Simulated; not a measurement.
HoAu₂ (I4/mmm, No. 139), treated with r²SCAN (PAW).

Settings: plane-wave cutoff 560 eV, 22×22×22 k mesh, Fermi–Dirac smearing 0.05 eV, spin-polarised with parallel moments, scalar-relativistic PAW data made under PBE.

Cell (relaxed at this level):

```yaml
crystal:
  lattice:
    - [-1.85863, 1.85863, 4.50690]
    - [1.85863, -1.85863, 4.50690]
    - [1.85863, 1.85863, -4.50690]
  atoms:
    - { symbol: Au, position: [0.33483, 0.33483, 0.00000] }
    - { symbol: Au, position: [0.66517, 0.66517, 0.00000] }
    - { symbol: Ho, position: [0.00000, 0.00000, 0.00000] }
```

Q: What does this level give for the bulk modulus B0?

A: 
* **bulk modulus B0**: 96.1 GPa

Note: the magnetic order was assumed, not searched for or taken from measurement; the bulk modulus is −V dP/dV from two relaxed cells at ±2 % in volume; the 4f shell is treated without U or exact exchange, so its levels and filling can be wrong.

The run started spin-polarised and ended ferromagnetic, with 3.90 μB per cell.

Spin–orbit coupling is not included; it can shift volumes and moduli of such heavy elements.

Static lattice: no zero-point or thermal effects.

The result took roughly 100 core-minutes.

The program is a quantum-chemistry and plane-wave code.
